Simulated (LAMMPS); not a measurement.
Melts of Au (fcc) with 75 % of Au sites Pt cooled to 300 K at several rates.

Model: classical MD, pair style eam, the elements' _u3.eam files (universal-3 set of Foiles, Baskes and Daw), run in LAMMPS.

| cooling rate (K/s) | energy above the crystal | state | density | coordination number of Au by Pt | rough cost |
|---|---|---|---|---|---|
| 1e+12 | 0.019 eV/atom | crystallised | 20.8 g/cm³ (one sample) | 8.8 (counted to 3.38 Å) | 30 core-minutes |
| 1e+13 | 0.077 eV/atom | partly crystallised | 20.5 g/cm³ (one sample) | 9.6 (counted to 3.66 Å) | 8 core-minutes |
| 1e+14 | 0.081 eV/atom | glass | 20.5 g/cm³ (one sample) | 9.7 (counted to 3.66 Å) | 4 core-minutes |

Costs are rough and include melting and analysis.

Caution (rows 1e+12; 1e+13): the cell keeps the atom count and shape of the starting crystal, which eases freezing.
